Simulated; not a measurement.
# Ge, response to strain and stress

Take Ge (space group Ia-3, No. 206; a = 6.937 Å; a cell from a computed database, its experimental status unchecked) as the base. Axes: x, y, z lie along the cube axes.

Strains are applied to the cell and any free atomic positions relax; under stress the whole cell relaxes.

Levels (PAW): PBEsol (420 eV, no SOC); PBEsol+SOC (420 eV, noncollinear with spin-orbit coupling).

Pressures by level, all at the geometries relaxed with PBEsol:

```json
[
 {"case": "base", "PBEsol": "0.0 GPa", "PBEsol+SOC": "0.0 GPa"},
 {"case": "uniaxial stress, 5 GPa compression along x", "PBEsol": "1.7 GPa", "PBEsol+SOC": "1.7 GPa"},
 {"case": "uniaxial stress, 1 GPa compression along x", "PBEsol": "0.3 GPa", "PBEsol+SOC": "0.3 GPa"}
]
```

Single points use the geometry relaxed with PBEsol. Differences between runs with and without spin-orbit coupling are approximate. Beyond what the load breaks, stability against distortions was not tested. This is not the structure that Ge has at room temperature and ambient pressure.
